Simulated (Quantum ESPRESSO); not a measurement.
Checking a run of Quantum ESPRESSO on Sb2Te3 (R-3m, 5 atoms in the cell). The aim is a self-consistent single point with DFT, PBEsol, plane waves, GBRV 1.5 ultrasoft (PBESOL) pseudopotentials.

Cell that was meant: a = 10.7854 Å, b = 10.7854 Å, c = 10.7854 Å, α = 22.82°, β = 22.82°, γ = 22.82°.

Part of the input:

```fortran
  celldm(4) = 0.921758300546
  nat = 5
  ntyp = 2
  ecutwfc = 6
  ecutrho = 30
  occupations = 'smearing'
  smearing = 'gaussian'
  degauss = 0.0147
```

Output (repeated stretches shortened):

```
     G-vector sticks info
     --------------------
     sticks:   dense  smooth     PW     G-vecs:    dense   smooth      PW
   [... lines left out ...]
        k(    1) = (   0.0000000   0.0000000   0.1027147), wk =   0.0320000
        k(    2) = (  -0.5055870  -0.2919008   0.1711912), wk =   0.0960000
        k(    3) = (   1.5167609   0.8757023  -0.1027147), wk =   0.0960000
   [... 16 lines left out ...]

     Dense  grid:     3071 G-vectors     FFT dimensions: (  36,  36,  36)

     Smooth grid:     2203 G-vectors     FFT dimensions: (  32,  32,  32)

     Initial potential from superposition of free atoms

     starting charge      45.9994, renormalised to      48.0000
     Self-consistent Calculation

     iteration #  1     ecut=     6.00 Ry     beta= 0.30

     total energy              =    -352.78854895 Ry
     estimated scf accuracy    <     115.58442380 Ry

     iteration #  2     ecut=     6.00 Ry     beta= 0.30

     negative rho (up, down):  7.015E-03 0.000E+00

     total energy              =    -358.07006158 Ry
     estimated scf accuracy    <      32.13615058 Ry

     iteration #  3     ecut=     6.00 Ry     beta= 0.30

     negative rho (up, down):  4.572E-02 0.000E+00

     total energy              =    -358.01882193 Ry
     estimated scf accuracy    <      29.59913200 Ry

   [... 30 blocks of this kind left out ...]

     iteration # 34     ecut=     6.00 Ry     beta= 0.30

     negative rho (up, down):  1.127E+00 0.000E+00

     total energy              =    -359.47825821 Ry
     estimated scf accuracy    <          3.0E-10 Ry

     iteration # 35     ecut=     6.00 Ry     beta= 0.30

     negative rho (up, down):  1.127E+00 0.000E+00
     End of self-consistent calculation

     the Fermi energy is     8.1498 ev

!    total energy              =    -359.47825636 Ry
     estimated scf accuracy    <          5.4E-11 Ry
     smearing contrib. (-TS)   =      -0.00697005 Ry
     internal energy E=F+TS    =    -359.47128631 Ry

     convergence has been achieved in  35 iterations

     negative rho (up, down):  1.127E+00 0.000E+00

     Forces acting on atoms (cartesian axes, Ry/au):

     atom    1 type  1   force =     0.00000000    0.00000000    0.11412783
     atom    2 type  1   force =     0.00000000   -0.00000000   -0.11412783
     atom    3 type  2   force =     0.00000000   -0.00000000   -0.02686989
     atom    4 type  2   force =     0.00000000   -0.00000000    0.02686989
   [... lines left out ...]
     Total force =     0.165814     Total SCF correction =     0.000008
   [... lines left out ...]

     negative rho (up, down):  1.127E+00 0.000E+00
          total   stress  (Ry/bohr**3)                   (kbar)     P=    -2393.57
  -0.01640768   0.00000000   0.00000000        -2413.65        0.00        0.00
  -0.00000000  -0.01640768  -0.00000000           -0.00    -2413.65       -0.00
   0.00000000  -0.00000000  -0.01599817            0.00       -0.00    -2353.41

   JOB DONE.
```

### Question
Is this run sound? If not, what is wrong?

### Answer
The run is not sound. The fault is a basis or grid far too coarse for these potentials. Far below the cutoff that the potentials were made for, the basis cannot represent the orbitals near the nuclei, and energies, forces and above all the stress go wrong. To fix it, restore the cutoff that the potentials need and check convergence. The run converged in 35 iterations without an error; against the sound input the free energy rises by 242 eV/atom, the pressure goes from -0.41 to -239.4 GPa and the largest force goes from 0.184 to 2.934 eV/Å.

The sound input it was made from differs as follows (other fixes are possible):
```diff
-  ecutwfc = 6
-  ecutrho = 30
+  ecutwfc = 40
+  ecutrho = 200
```

With that input, the run converged in 16 iterations: free energy E − TS -6102.8167 eV; Fermi level (on the code's own zero) 7.24 eV; pressure -0.41 GPa; largest force (vector length) 0.184 eV/Å (DFT, PBEsol, plane waves, GBRV 1.5 ultrasoft (PBESOL) pseudopotentials).

On the sound input: the starting cell comes from a database of computed structures (which also holds hypothetical and non-ambient phases and stackings), without a prior relaxation at this level. Its lattice was rescaled by a random factor within 2.5 % of one. The run gives no clean gap (levels at the Fermi energy touch, overlap or are partly filled at this smearing), which alone does not show that the compound is a metal.
